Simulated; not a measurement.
We look at the formation energy of SiC (Pm-3n) from the elements. Reaction: C (graphite) + Si (diamond) → SiC (Pm-3n). The sign is products less reactants. The value is per atom of the solid.

SiC (Pm-3n), 12 atoms in the cell; this is a structure built by hand that this text hasn't matched to a measured one, k-point mesh 6×6×6 on the run's own vectors.
```
CELL_PARAMETERS angstrom
      5.32375     0.00000     0.00000
      0.00000     5.32375     0.00000
      0.00000     0.00000     5.32375
ATOMIC_POSITIONS crystal
  Si 0.25000 0.50000 0.00000
  Si 0.75000 0.50000 0.00000
  Si 0.00000 0.25000 0.50000
  Si 0.00000 0.75000 0.50000
  Si 0.50000 0.00000 0.25000
  Si 0.50000 0.00000 0.75000
  C  0.50000 0.25000 0.00000
  C  0.50000 0.75000 0.00000
  C  0.00000 0.50000 0.25000
  C  0.00000 0.50000 0.75000
  C  0.25000 0.00000 0.50000
  C  0.75000 0.00000 0.50000
```

C (graphite, P6₃/mmc), 4 atoms in the cell, k-point mesh 18×18×6 on the run's own vectors. Conventional cell: a = b = 2.465 Å, c = 6.742 Å, α = β = 90.00°, γ = 120.00°.

Si (diamond, Fd-3m), 2 atoms in the cell, k-point mesh 10×10×10 on the run's own vectors. Conventional cell: a = 5.4214 Å, b = 5.4214 Å, c = 5.4214 Å, α = 90.00°, β = 90.00°, γ = 90.00°.

All numbers come from an electronic-structure code, plane waves with PAW, the program's default PAW set, cutoff 420 eV, 500 eV for r2SCAN. The structures are at rest with PBE+D3(BJ); other levels are single points on them. HSE06 runs on coarser k-point meshes, mended by the PBE difference between the two meshes. Some cells are metallic or hold partly filled levels, where a hybrid on a coarse mesh is less sure. Neutral cells; Fermi-Dirac smearing of at most 0.05 eV in the solids, energies taken to zero width. The lattices are those relaxed with PBE+D3(BJ), so at other levels the solids can be strained, which adds to the spread. A dispersion term (D3(BJ), or D4 for r2SCAN) was computed beside these levels and is taken off wherever the name lacks it. Nuclei at rest; no vibrational terms. No structure search was made; lower ones may exist.

Task: Estimate the value that r2SCAN+D4 returns for this input.

Result: -0.05 eV/atom, for C (graphite) + Si (diamond) → SiC (Pm-3n).

Task: What do the other levels give, and how wide is the spread?

Result: 
| Level | value (eV/atom) | less r2SCAN+D4 |
|---|---|---|
| PBE | 0.01 | 0.06 |
| PBE+D3(BJ) | 0.01 | 0.06 |
| HSE06 | -0.04 | 0.01 |

The levels span 0.06 eV/atom, from r2SCAN+D4 (-0.05) to PBE (0.01).
